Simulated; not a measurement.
The reference is CdI2 in the CdI2 type structure (space group P-3m1, No. 164; a = 4.153 Å, c = 6.551 Å; layered, stacked along the Cartesian z axis). Axes: x lies along a and z along c of the hexagonal cell.

All numbers come from PBEsol-D3(BJ), scalar-relativistic without spin-orbit coupling.

Perturbation: the cell is compressed by 2.50 % along x with no lateral relaxation; the atoms relax in the strained cell.

Problem. Predict the stress tensor and what it implies for the stiffness.

Solution. Stress of the strained cell less that of the base (GPa, compression positive):
```
   1.37    0.00    0.00
   0.00    0.48    0.09
   0.00    0.09    0.40
```

Then −Δσ_ii/ε with ε = -0.0250 gives secant stiffness values (nonlinear terms included at this strain): C11 ≈ 55 GPa, C12 ≈ 19 GPa and C13 ≈ 16 GPa.

Whether these cells are dynamically stable was not tested.
